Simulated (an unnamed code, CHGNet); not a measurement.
For PbF4 (I4/mmm, No. 139), the machine-learned potential CHGNet 0.3.0 (trained on PBE and PBE+U data) gives:

```
Quantity             Result
------------------  -------
lattice constant a  4.368 Å
c axis length       8.299 Å
```

What does r²SCAN (unnamed code, plane waves, PAW) give for the same quantities?


- lattice constant a: 4.295 Å (drops by 1.7 %)
- lattice parameter c: 7.961 Å (drops by 4.1 %)

Changes are worked out from the printed values.

Unless a cell is named, each level is at its own relaxed cell (CHGNet 0.3.0 15.83, r²SCAN 14.68 Å³/atom).

Levels without +SOC leave out spin–orbit coupling, which shifts energies and cells of such heavy elements.

The unnamed code's density-functional and Hartree–Fock values are scalar-relativistic unless marked +SOC, with PAW data made under PBE.
